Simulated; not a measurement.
MoSi2: response to strain

Consider MoSi2 (space group I4/mmm, No. 139; a = 3.174 Å, c = 7.779 Å; relaxed with 0.1 eV smearing). Axes: x, y, z lie along a, b, c of the conventional cell.

Strains are applied to the cell and any free atomic positions relax; under biaxial strain the out-of-plane vector relaxes too.

Computed with plane-wave PAW DFT at the LDA level (unnamed code 420 eV), without spin-orbit coupling.

Candidates:
(a) biaxial strain −2.50 %, plane normal [001], relaxed out of plane
(b) biaxial strain +0.50 %, plane normal [001], relaxed out of plane
(c) biaxial strain +2.50 %, plane normal [001], relaxed out of plane

Task: Order them by out-of-plane strain, lowest first.

Result: (c) biaxial strain +2.50 %, plane normal [001], relaxed out of plane (-0.84 %), (b) biaxial strain +0.50 %, plane normal [001], relaxed out of plane (-0.18 %), (a) biaxial strain −2.50 %, plane normal [001], relaxed out of plane (+1.07 %)

Stability against distortions was not tested. The final runs are not spin-polarised.
